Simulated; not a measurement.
Unnamed-code run on YCo (Cm, 4 atoms in the cell): self-consistent single point

Computed with PBEsol, default PAW files made with PBE (plane waves; the unnamed code).

Input as run:

Unnamed-code input:
```yaml
crystal:
  lattice:
    - [2.061288, -5.199520, 0.000000]
    - [2.061288, 5.199520, 0.000000]
    - [0.000000, 0.000000, 3.834970]
  atoms:
    - { symbol: Y, position: [0.142780, 0.857220, 0.263038], spin: 1.0 }
    - { symbol: Y, position: [0.857220, 0.142780, 0.750000], spin: 1.0 }
    - { symbol: Co, position: [0.446790, 0.553210, 0.250000], spin: 3.0 }
    - { symbol: Co, position: [0.553210, 0.446790, 0.750000], spin: 3.0 }
basis:
  ecutwfc: 420.0 eV
kpoints:
  mp_grid:
    grid: [5, 5, 5]
hamiltonian:
  xc: pbesol
  pseudopotentials:
    kind: paw
magnetization:
  spin_polarized: true
scf:
  occupations:
    method: gaussian
    width: 0.1 eV
output:
  forces: true
  eigenvalues: true
  stress: true
```

Output (repeated stretches shortened):

```
WARN dft: RAYON_NUM_THREADS=1 ignored (pool sized by the plan → 1); use --threads N
Pseudopotentials: kind: paw
Pseudopotential: Y, paw, valence charge 11
Pseudopotential: Co, paw, valence charge 17
Crystal: 4 atoms, lattice volume = 82.204 Å³
Basis set: ecut = 420 eV, 1631 PW (Γ), exchange–correlation on 80×80×54 points (8 copies of the dense FFT grid, shifted against one another)
Bands: 39, of which v1, the nominal top of the filled ones, is band 28 counted from 1 (27 counted from 0)
Symmetry: 2 space group operations
Space group: Cm (ITA 8), of the structure as read, at distance tolerance 4.3e-5 Å
Magnetic group: BNS 8.32 (UNI 39), of the structure as read, at distance tolerance 4.3e-5 Å
k-points: 39 of 125 (time reversal used)
PAW frozen core: Y, regenerated for the run's functional, and the local potential with it
PAW frozen core: Co, regenerated for the run's functional, and the local potential with it
Initial density: superposition of atomic densities (chi_scale 0.1, normalization cell)
Starting moments: Σ|m| = 8 μB on 4 of 4 sites
Initial wavefunctions: pseudopotential atomic-orbital guess
Eigensolver: davidson
Functional: x = pbesol(κ = 0.804, μ = 0.12345679012345678), c = pbesol(β = 0.046)
SCF iter   1: F=—  HF=-17776.145255 eV  |F-HF|=—  |Δ(HF+E_count)|=         —  Δρ=1.31e-1 (↑1.31e-1 ↓1.11e-1)  dr2=2.85e0  dr2_m=1.08e1  M=2.400 μB ∫|m|=2.596 μB  β_m=0.30  ethr=3.10e-3  ⟨swp⟩=6.0  Hψ=10728  notcnv=0  defer=11
Mixer restart at iter 1: flushing history
all-band conjugate gradients solve this SCF's bands
preconditioner: auto → Kerker (q_TF=auto, 2.559 Å⁻¹)
spin=Collinear: Kerker preconditioning applied to the charge; magnetization (m = ρ↑ − ρ↓) channel mixes plain (no charge-response kernel on spin).
SCF iter   2: F=—  HF=-17775.867627 eV  |F-HF|=—  |Δ(HF+E_count)|=   2.78e-1  Δρ=1.05e-1 (↑8.71e-2 ↓1.05e-1)  dr2=3.24e0  dr2_m=6.76e0  M=1.967 μB ∫|m|=2.350 μB  β_m=0.65  ethr=3.10e-3  ⟨swp⟩=1.5  Hψ=3922  notcnv=0  defer=39
SCF iter   3: F=—  HF=-17778.043042 eV  |F-HF|=—  |Δ(HF+E_count)|=    2.18e0  Δρ=8.30e-2 (↑8.30e-2 ↓3.59e-2)  dr2=4.98e0  dr2_m=4.84e-1  M=0.753 μB ∫|m|=1.641 μB  β_m=0.54  ethr=3.10e-3  ⟨swp⟩=3.2  Hψ=6678  notcnv=0  defer=318
SCF iter   4: F=—  HF=-17776.666401 eV  |F-HF|=—  |Δ(HF+E_count)|=    1.38e0  Δρ=1.06e-2 (↑7.95e-3 ↓1.06e-2)  dr2=3.79e-1  dr2_m=2.45e-2  M=0.463 μB ∫|m|=1.458 μB  β_m=0.63  ethr=3.10e-3  ⟨swp⟩=2.2  Hψ=6408  notcnv=0  defer=335
SCF iter   5: F=—  HF=-17776.661065 eV  |F-HF|=—  |Δ(HF+E_count)|=   5.34e-3  Δρ=1.38e-2 (↑9.32e-3 ↓1.38e-2)  dr2=2.65e-1  dr2_m=5.45e-3  M=0.577 μB ∫|m|=1.485 μB  β_m=0.81  ethr=6.76e-4  ⟨swp⟩=2.0  Hψ=4294  notcnv=0  defer=340
SCF iter   6: F=—  HF=-17776.761868 eV  |F-HF|=—  |Δ(HF+E_count)|=   1.01e-1  Δρ=1.48e-2 (↑9.08e-3 ↓1.48e-2)  dr2=3.38e-1  dr2_m=7.41e-3  M=0.640 μB ∫|m|=1.572 μB  β_m=0.91  ethr=4.73e-4  ⟨swp⟩=2.0  Hψ=3440  notcnv=0  defer=340
SCF iter   7: F=—  HF=-17776.783660 eV  |F-HF|=—  |Δ(HF+E_count)|=   2.18e-2  Δρ=2.22e-3 (↑1.85e-3 ↓2.22e-3)  dr2=9.16e-3  dr2_m=1.26e-4  M=0.669 μB ∫|m|=1.633 μB  β_m=0.95  ethr=4.73e-4  ⟨swp⟩=2.0  Hψ=4380  notcnv=0  defer=340
   [... 2 lines left out ...]
SCF iter  10: F=—  HF=-17776.784530 eV  |F-HF|=—  |Δ(HF+E_count)|=   8.51e-6  Δρ=1.72e-4 (↑1.72e-4 ↓1.22e-4)  dr2=7.14e-5  dr2_m=7.68e-7  M=0.675 μB ∫|m|=1.657 μB  β_m=0.74  ethr=1.97e-7  ⟨swp⟩=2.0  Hψ=3886  notcnv=0  defer=332
SCF iter  11: F=—  HF=-17776.784532 eV  |F-HF|=—  |Δ(HF+E_count)|=   2.02e-6  Δρ=8.48e-5 (↑8.48e-5 ↓6.07e-5)  dr2=1.65e-5  dr2_m=1.84e-7  M=0.675 μB ∫|m|=1.661 μB  β_m=0.84  ethr=1.27e-7  ⟨swp⟩=1.2  Hψ=3083  notcnv=0  defer=332
SCF iter  12: F=—  HF=-17776.784534 eV  |F-HF|=—  |Δ(HF+E_count)|=   1.49e-6  Δρ=1.88e-5 (↑1.88e-5 ↓1.10e-5)  dr2=6.64e-8  dr2_m=1.54e-7  M=0.675 μB ∫|m|=1.663 μB  β_m=0.92  ethr=2.95e-8  ⟨swp⟩=2.0  Hψ=3813  notcnv=0  defer=332
SCF iter  13: F=—  HF=-17776.784534 eV  |F-HF|=—  |Δ(HF+E_count)|=   2.91e-8  Δρ=2.11e-5 (↑2.18e-6 ↓2.11e-5)  dr2=3.89e-7  dr2_m=7.93e-8  M=0.675 μB ∫|m|=1.664 μB  β_m=0.92  ethr=1.19e-10  ⟨swp⟩=2.1  Hψ=5259  notcnv=0  defer=332
SCF iter  14: F=—  HF=-17776.784534 eV  |F-HF|=—  |Δ(HF+E_count)|=   4.03e-8  Δρ=3.22e-6 (↑2.99e-6 ↓3.22e-6)  dr2=2.49e-8  dr2_m=2.87e-10  M=0.675 μB ∫|m|=1.664 μB  β_m=0.96  ethr=1.19e-10  ⟨swp⟩=2.0  Hψ=4636  notcnv=0  defer=332
SCF iter  15: F=-17776.784534 eV  HF=-17776.784534 eV  |F-HF|=9.97e-9  |Δ(HF+E_count)|=  8.22e-10  Δρ=2.51e-6 (↑1.53e-6 ↓2.51e-6)  dr2=1.18e-8  dr2_m=2.04e-10  M=0.675 μB ∫|m|=1.664 μB  ethr=4.44e-11  ⟨swp⟩=8.4  Hψ=12028  notcnv=0
SCF 1 converged in 15 iterations: F = -17776.784534 eV  dr2 = 1.18e-8
WARN: the starting moments were not kept: 2 of 4 ended reversed and 2 kept their direction, counting a site from 0.1 of the cell's largest site moment …
SCF converged after 15 iterations
Magnetization: 0.6750 μB (28.3375 up, 27.6625 down)
Absolute magnetization: 1.6648 μB (∫|ρ↑−ρ↓|, with the PAW one-centre terms)
Spin contamination: 0.1352 ħ² per cell (⟨S²⟩ above its minimum at these occupations)
Per-site moments (μB) at R_I (Å): [(-0.0839966287972021, 1.1959151069186926), (-0.08399417739084003, 1.1957372397669206), (0.5756369706078096, 0.9132435122893146), (0.5743069365069193, 0.9132435122893146)]
Free energy (F): -17776.784534 eV
Harris-Foulkes:  -17776.784534 eV  (|F-HF|=9.97e-9)
Internal energy: -17776.766095 eV  (E = F + TS)
E sigma→0 (E₀):  -17776.775315 eV
Entropy (-TS):   -0.018438 eV (-4.610 meV/atom)
Fermi energy:    12.221046 eV
--- Per-component energies (eV) ---
  E_band       = -867.002934
  E_kinetic    = 1525.181624
  E_local      = -9589.891955  (includes V_loc(G=0)·N_el)
  E_nonlocal   = 1016.388210
  E_hartree    = 4040.359706
  E_xc         = -659.259942
  E_vxc        = -805.771089  (∫ρ·V_xc dr)
  E_paw        = -8516.746686  (= ΣΔE_a)
  E_vpaw       = -1093.640149  (= ΣTr[D̂ρ^β])
  E_aug_tail   = 0.000113  (compensation charges beyond the density's cutoff)
  E_ewald      = -5593.471550
  E_core_change = 0.674384  (= ΣΔE_core)
  E_smearing   = -0.018438  (= −TS)
  E_closure    = 0.000000  (closes the sum)
  Σ components = -17776.784534   (vs F -17776.784534, Δ=0.00e0)
--- Forces (eV/Å), atoms counted from 1 ---
  atom   1  Y      0.00000000     0.01399807    -0.15876202
  atom   2  Y      0.00000000    -0.01616152     0.08805137
  atom   3  Co     0.00000000    -0.04957960     0.01998805
  atom   4  Co     0.00000000     0.05176837     0.05072002
  max |Σ_I F_I| component: 2.53e-5 eV/Å
--- Stress (GPa, compression-positive) ---
       -4.801982       0.000000       0.000000
        0.000000      -4.357537      -0.029952
        0.000000      -0.029952      -2.951972
  P = ⅓ Tr σ = -4.0372 GPa (-40.372 kbar)
  The stress holds the Pulay correction. Without it, at fixed plane waves, as pw.x and ABINIT print it: P = -4.0879 GPa
--- Band table (eV; the first three rows and the last of 78) ---
  k-point 0 ↑: bands = ["-82.4772", "-82.3981", "-46.2775", "-45.8840", "-45.8093", "-45.7864", "-45.7488", "-45.6926", "-29.9839", "-29.9126", "-10.2428", "-10.0293", "-9.9970", "-9.8793", "-9.8279", "-9.8049", "6.1502", "9.2524", "9.4295", [...]
  k-point 1 ↑: bands = ["-82.4696", "-82.4056", "-46.2512", "-45.9558", "-45.8035", "-45.7546", "-45.7435", "-45.6905", "-29.9738", "-29.9159", "-10.1966", "-10.0709", "-9.9811", "-9.9093", "-9.8855", "-9.8403", "6.6685", "9.0039", "9.5065", [...]
  k-point 2 ↑: bands = ["-82.4498", "-82.4254", "-46.1772", "-46.0706", "-45.7884", "-45.7697", "-45.7039", "-45.6899", "-29.9509", "-29.9279", "-10.1190", "-10.0864", "-10.0508", "-9.9445", "-9.9384", "-9.9066", "8.0375", "8.9652", "9.3606", [...]
  k-point 38 ↓: bands = ["-81.7804", "-81.7154", "-45.5190", "-45.2560", "-45.1289", "-45.0967", "-45.0830", "-45.0789", "-30.0095", "-29.9875", "-10.2457", "-10.1475", "-10.0751", "-9.9984", "-9.9221", "-9.9117", "7.4048", "8.8434", "9.7362", [...]
```

The run converged in 15 iterations.

The starting cell comes from a database of computed structures (which also holds hypothetical and non-ambient phases and stackings), without a prior relaxation at this level. Its lattice was rescaled by up to half a per cent. One atom was moved a little off its site on purpose. The moments shrank to a small part of their start, a low-spin state that need not be the lowest. The program warned that a starting moment was not kept. With a pressure of about -4 GPa the cell is away from its equilibrium volume at this level. The unnamed code's pressure includes its estimate of the finite-basis (Pulay) stress.

Cost on one core of a shared machine: roughly 50 s.
